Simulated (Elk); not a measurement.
Short convergence ladders for ZnSe (R3m, 2 atoms in the cell)

```xyz
2
Lattice="0.0000 2.8208 2.8208 2.8208 0.0000 2.8208 2.8208 2.8208 0.0000" Properties=species:S:1:pos:R:3 pbc="T T T"
Zn     0.0289     0.0289     0.0289
Se     1.4104     1.4104     1.4104
```

Base method: LDA (PW92), all-electron FP-LAPW, Elk's shipped species files, APW+lo basis with extra local orbitals run with Elk.

Base settings: xctype = 3; rgkmax = 8; stype = 3; swidth = 0.000367493 Ha; ngridk = 3 3 3; tforce = true; gmaxvr = 18 1/bohr; lmaxapw = 10; lmaxo = 8; nxlo = 2.

**The density cutoff**

The second cell is the first with its lattice scaled by 0.98.

The mesh stays at the base's, so the ladder's end is converged at best in this setting alone.

Only quantities that move along the ladder and can be compared are tabulated; the gap is left out on so coarse a mesh.

```csv
gmaxvr,free energy less the last step's (meV/atom),energy of the compressed cell less the first (meV/atom)
6.6 1/bohr,4.51,7.62
7.6 1/bohr,4.50,7.62
8.5 1/bohr,0.55,8.11
9.3 1/bohr,0.45,8.40
10.7 1/bohr,0.00,8.38
13.1 1/bohr,0.04,8.39
15.2 1/bohr,0.03,8.39
18 1/bohr,0.00,8.39
```

Coarsest gmaxvr that holds the free energy within 1 meV/atom of the last step, with all finer ones: 8.5 1/bohr; the step before is off by 4.5 meV/atom.

Coarsest gmaxvr that holds the energy of the compressed cell less the first within 0.2 meV/atom of the last step, with all finer ones: 9.3 1/bohr; the step before is off by 0.27 meV/atom.

The energy difference between the two cells stays within 1 meV/atom of the last step's from 6.6 1/bohr on, the total only from 8.5 1/bohr on: much of the error is common to both cells and cancels.

Elk raises gmaxvr to at least twice the plane-wave cutoff of the orbitals. The rows at 6.6 1/bohr and 7.6 1/bohr agree because both most likely ran at this same, higher floor, so their agreement is no sign of convergence: they lie about 4.5 meV/atom from the last step.

**The setting lmaxapw**

Moved along: lmaxo.

The mesh stays at the base's, so the ladder's end is converged at best in this setting alone.

Only quantities that move along the ladder and can be compared are tabulated; the gap is left out on so coarse a mesh.

| lmaxapw | free energy less the last step's (meV/atom) |
|---|---|
| 6 | -8.62 |
| 7 | -3.94 |
| 9 | -0.36 |
| 10 | -0.06 |
| 12 | 0.00 |
| 14 | 0.00 |

Coarsest lmaxapw that holds the free energy within 1 meV/atom of the last step, with all finer ones: 9; the step before is off by 3.9 meV/atom.

On the base run: the starting cell has typed, rounded lattice constants, without a prior relaxation at this level. Its lattice was rescaled by up to half a per cent. One atom was moved a little off its site on purpose. Values depend on the basis (sphere radii, cutoffs, local orbitals), which need not be converged.

Left out of this page: 1 run of the series outside the window shown, repeating another row's setting, or not comparable.
